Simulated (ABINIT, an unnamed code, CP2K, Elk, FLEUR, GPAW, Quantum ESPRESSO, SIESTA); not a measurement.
# Code comparison for Li2O (Fm-3m, 3 atoms in the cell)

Self-consistent single point, at a second geometry (lattice scaled by 0.98). First geometry:

```
CELL_PARAMETERS angstrom
      0.00000     2.28078     2.28078
      2.28078     0.00000     2.28078
      2.28078     2.28078     0.00000
ATOMIC_POSITIONS crystal
  Li 0.75000 0.75000 0.75000
  Li 0.25000 0.25000 0.25000
  O  0.00000 0.00000 0.00000
```

Shared settings, as the unnamed code writes them: kpoints.mp_grid.grid = 6 6 6; scf.occupations.method = fermi_dirac; scf.occupations.width = 0.02 eV. Potentials and cutoffs stand in the table.

```json
[
 {"code": "Elk", "model": "PBE, all-electron FP-LAPW, Elk's shipped species files, APW+lo basis with extra local orbitals", "ΔF from the first geometry (meV/atom)": "22.1", "pressure (GPa)": "–", "gap on the mesh (eV)": "5.166", "cutoff": "rgkmax 7.5"},
 {"code": "FLEUR", "model": "PBE, all-electron FLAPW (FLEUR), scalar-relativistic valence", "ΔF from the first geometry (meV/atom)": "22.0", "pressure (GPa)": "–", "gap on the mesh (eV)": "5.207", "cutoff": "Kmax 4.6 1/bohr"},
 {"code": "unnamed code", "model": "PBE, default PAW files", "ΔF from the first geometry (meV/atom)": "19.3", "pressure (GPa)": "9.39", "gap on the mesh (eV)": "5.180", "cutoff": "default"},
 {"code": "GPAW", "model": "PBE, GPAW PAW datasets PBE (gpaw-data 1.0.1)", "ΔF from the first geometry (meV/atom)": "30.3", "pressure (GPa)": "–", "gap on the mesh (eV)": "5.157", "cutoff": "900 eV"},
 {"code": "SIESTA", "model": "GGA PBE, numerical atomic orbitals TZP, PseudoDojo PBE standard norm-conserving potentials (rewritten from UPF to PSML)", "ΔF from the first geometry (meV/atom)": "16.9", "pressure (GPa)": "9.12", "gap on the mesh (eV)": "5.288", "cutoff": "grid 300 Ry"},
 {"code": "CP2K", "model": "PBE, GPW, DZVP-MOLOPT-SR-GTH basis, GTH-PBE potentials (GTH_POTENTIALS)", "ΔF from the first geometry (meV/atom)": "21.4", "pressure (GPa)": "10.75", "gap on the mesh (eV)": "5.432", "cutoff": "grid 450 Ry"},
 {"code": "ABINIT", "model": "PBE, norm-conserving pseudopotentials (PseudoDojo nc-sr-05 PBE standard)", "ΔF from the first geometry (meV/atom)": "18.7", "pressure (GPa)": "9.71", "gap on the mesh (eV)": "5.201", "cutoff": "1143 eV"},
 {"code": "Quantum ESPRESSO", "model": "PBE, PseudoDojo standard norm-conserving (PBE) pseudopotentials", "ΔF from the first geometry (meV/atom)": "18.7", "pressure (GPa)": "9.72", "gap on the mesh (eV)": "5.201", "cutoff": "85 Ry"}
]
```

For the unnamed code (by 0.5 GPa) the energy change implies a higher mean pressure, against the two pressures, than for the other programs: a sign of finite-basis (Pulay) stress.

A dash marks a value that a program does not give, or that is left out as unsure.

Gaps are read on the mesh.

The spread over the programs that give each value: ΔF from the first geometry within 13.4 meV/atom; pressure within 1.63 GPa; gap on the mesh within 0.275 eV. The spread in ΔF is set largely by GPAW (30.3 meV/atom), whose Li dataset has one valence electron and freezes the 1s shell in the core, a likely cause in a compressed lithium compound; its value is no sign of how far PBE itself is uncertain.

SIESTA and CP2K use small atom-centred bases, whose incompleteness enters pressures, forces and empty levels differently from a plane-wave cutoff. Elk and FLEUR treat all electrons, but the usual bases taken here (sphere radii, linearisation, local orbitals, empty states) were not tested for convergence, so the values are no reference for the others. The unnamed code's pressure is given at a fixed set of plane waves, as the other plane-wave codes print theirs; with its correction for the finite basis it is 9.94 GPa (the shift of 0.55 GPa shows how far the cutoff is from converged). The pressure of GPAW is left out: its cutoff lies under the one at which its stress was checked. In the pressure, CP2K (by 1.04) lies more than 1 GPa from the median of the plane-wave programs. In the gap, CP2K (by 0.241) lies more than 0.12 eV from the median of the plane-wave programs.

The starting cell comes from a database of computed structures (which also holds hypothetical and non-ambient phases and stackings), without a prior relaxation at this level. Its lattice was rescaled by a random factor within 2.5 % of one. For this run, on top of that: lattice scaled by 0.98.

Keys are those of the unnamed code.
